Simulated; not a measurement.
BN (F-43m), PBEsol, rigid bands: N_c = 2.12e19 cm⁻³ at 300 K and an electron conductivity mass of 0.386 mₑ.

For 1e17 electrons per cm³ at 300 K, place the Fermi level, estimate the Seebeck coefficient of a parabolic band with constant τ, and give mobility and conductivity for τ = 50 fs.

The level lies k_BT ln(N_c/n) = 0.138 eV below the conduction-band minimum. S ≈ −(k_B/e)[ln(N_c/n) + 5/2] = -677 μV/K, against -676 μV/K from the full bands (mean over directions). μ = eτ/m = 228 cm²/(V·s) and σ = neμ = 3.65 S/cm. τ is assumed, not computed.

Band transport and this doping are assumed; polarons and phonon drag are left out. Spin-orbit coupling is left out.
